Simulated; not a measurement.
# MgS (F-43m, No. 216, 2 atoms in the cell; start mp-13032; metastable phase)

All values below come from PBE0 form with 10 % exact exchange (plane waves, PAW).

Settings: plane-wave cutoff 460 eV, 8×8×8 k mesh, Fermi–Dirac smearing 0.01 eV, scalar-relativistic PAW data made under PBE.

Cell (relaxed with PBEsol):

```cif
data_Mg4S4
_chemical_formula_sum 'Mg4 S4'
_space_group_name_H-M_alt 'F-43m'
_space_group_IT_number 216
_space_group_name_Hall 'F -4 2 3'
_cell_length_a 5.65178
_cell_length_b 5.65178
_cell_length_c 5.65178
_cell_angle_alpha 90.000
_cell_angle_beta 90.000
_cell_angle_gamma 90.000
loop_
_atom_site_label
_atom_site_type_symbol
_atom_site_symmetry_multiplicity
_atom_site_Wyckoff_symbol
_atom_site_fract_x
_atom_site_fract_y
_atom_site_fract_z
_atom_site_occupancy
Mg1 Mg 4 a 0.00000 0.00000 0.00000 1
S1 S 4 d 0.75000 0.75000 0.75000 1
```
(The calculation used a cell of 2 atoms; values per cell refer to that cell.)

band gap: 4.18 eV (on the SCF k mesh) (direct)

Note: cell and atoms aren't relaxed at this level (pressure 0.9 GPa).

The computed numbers hold no vibrational or temperature effects.

It cost around 90 core-seconds (rough) of CPU time.

A start named mp-… is a Materials Project structure, which need not be a measured phase.

The program is a code for electronic structure.
